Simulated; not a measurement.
Input and output of a self-consistent single point for SnTe (I4mm, 2 atoms in the cell) (unnamed code).

Computed with PBEsol, PAW files made with PBE (plane waves; the unnamed code).

The change in words: lattice scaled by 0.98; basis.ecutwfc: 420 eV → 460 eV. Reference geometry:
```
SnTe
1.0
    0.00000     3.14420     3.14420
    3.14420     0.00000     3.14420
    3.14420     3.14420     0.00000
Sn Te
1 1
Cartesian
  0.00000   0.00000   0.05000
  3.14420   3.14420   3.14420
```

Reference input (self-consistent single point, DFT, PBEsol, plane waves, PAW files made with PBE): basis.ecutwfc = 420 eV; kpoints.mp_grid.grid = 7 7 7; hamiltonian.xc = pbesol; hamiltonian.pseudopotentials = {kind: paw} (the program's default PAW files); scf.occupations.method = fermi_dirac; scf.occupations.width = 0.01 eV. This run's input differs from it in these lines:

Unnamed-code input:
```diff
@@ -2,5 +2,5 @@
   lattice:
-    - [0.00000000, 3.14420000, 3.14420000]
-    - [3.14420000, 0.00000000, 3.14420000]
-    - [3.14420000, 3.14420000, 0.00000000]
+    - [0.00000000, 3.08131600, 3.08131600]
+    - [3.08131600, 0.00000000, 3.08131600]
+    - [3.08131600, 3.08131600, 0.00000000]
   atoms:
@@ -9,3 +9,3 @@
 basis:
-  ecutwfc: 420.0
+  ecutwfc: 460.0
 kpoints:
```

Log, with long lists cut:

```
SCF iter   1: F=—  HF=-12851.982830 eV  |F-HF|=—  |Δ(HF+E_count)|=         —  Δρ=1.09e-2  dr2=5.91e-2  ethr=3.10e-3  ⟨swp⟩=7.7  Hψ=4453  notcnv=0
all-band conjugate gradients solve this SCF's bands
preconditioner: auto → none
SCF iter   2: F=—  HF=-12851.979608 eV  |F-HF|=—  |Δ(HF+E_count)|=   3.22e-3  Δρ=5.38e-3  dr2=1.50e-2  ethr=1.97e-4  ⟨swp⟩=2.0  Hψ=1237  notcnv=0
SCF iter   3: F=—  HF=-12851.980373 eV  |F-HF|=—  |Δ(HF+E_count)|=   7.65e-4  Δρ=4.00e-4  dr2=7.19e-5  ethr=5.00e-5  ⟨swp⟩=2.9  Hψ=1278  notcnv=0
SCF iter   4: F=—  HF=-12851.980397 eV  |F-HF|=—  |Δ(HF+E_count)|=   2.43e-5  Δρ=1.21e-4  dr2=7.51e-6  ethr=2.40e-7  ⟨swp⟩=2.0  Hψ=1455  notcnv=0
SCF iter   5: F=—  HF=-12851.980397 eV  |F-HF|=—  |Δ(HF+E_count)|=   6.73e-7  Δρ=3.42e-5  dr2=5.01e-7  ethr=2.50e-8  ⟨swp⟩=2.0  Hψ=1159  notcnv=0
SCF iter   6: F=-12851.980397 eV  HF=-12851.980397 eV  |F-HF|=2.52e-8  |Δ(HF+E_count)|=   1.60e-7  Δρ=9.04e-6  dr2=5.34e-8  ethr=3.33e-10  ⟨swp⟩=7.4  Hψ=4112  notcnv=0
SCF 1 converged in 6 iterations: F = -12851.980397 eV  dr2 = 5.34e-8
Free energy (F): -12851.980397 eV
Internal energy: -12851.980397 eV  (E = F + TS)
E sigma→0 (E₀):  -12851.980397 eV
Fermi energy:    10.656927 eV
--- Forces (eV/Å), atoms counted from 1 ---
  atom   1  Sn     0.00000000     0.00000000    -0.04182716
  atom   2  Te    -0.00000000     0.00000000     0.04184266
--- Stress (GPa, compression-positive) ---
        3.159558       0.000000       0.000000
        0.000000       3.159558       0.000000
        0.000000       0.000000       3.240885
  P = ⅓ Tr σ = 3.1867 GPa (31.867 kbar)
  The stress holds the Pulay correction. Without it, at fixed plane waves, as pw.x and ABINIT print it: P = 3.1753 GPa
```

The run converged in 6 iterations. Against the reference run the free energy goes up by 16.4 meV/atom, the pressure goes from -0.05 to 3.19 GPa, the largest force goes from 0.008 to 0.042 eV/Å and the gap on the mesh goes from 0.677 to 0.627 eV. This Γ-centred 7 × 7 × 7 mesh misses the L point, at or near which rocksalt SnTe has its smallest gap, so both values are well above the true gap at this level, and their change needn't be that of the true gap.

The starting cell has typed, rounded lattice constants, without a prior relaxation at this level. Its lattice was rescaled by up to half a per cent. One atom was moved a little off its site on purpose. For this run, on top of that: lattice scaled by 0.98. Spin-orbit coupling is off. The unnamed code's pressure includes its estimate of the finite-basis (Pulay) stress.
